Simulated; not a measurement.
The reference is CdGeAs$_{2}$ in the chalcopyrite structure (space group I-42d, No. 122; a = 5.874 Å, c = 11.226 Å). Axes: x, y, z lie along a, b, c of the conventional cell.

The values are results of LDA/PAW, spin-orbit coupling left out, not measurements.

It is then changed as follows: the cell is scaled by 1.0300 in all directions; the atoms relax in the strained cell.

Problem. Predict the stress tensor and what it implies for the stiffness.

Solution. Stress of the strained cell less that of the base (GPa, compression positive):
```
  -4.81    0.00    0.00
   0.00   -4.81    0.00
   0.00    0.00   -4.62
```

Then B = −ΔP/(ΔV/V₀) with ΔV/V₀ = 0.0927 gives secant stiffness values (nonlinear terms included at this strain): B (at held cell shape, above the free-shape value) ≈ 51 GPa.

As a check, the harmonic strain energy −½ V₀ Δσ:ε is 32 meV/atom; the computed energy rise is 36 meV/atom.

Stability against distortions was not tested.
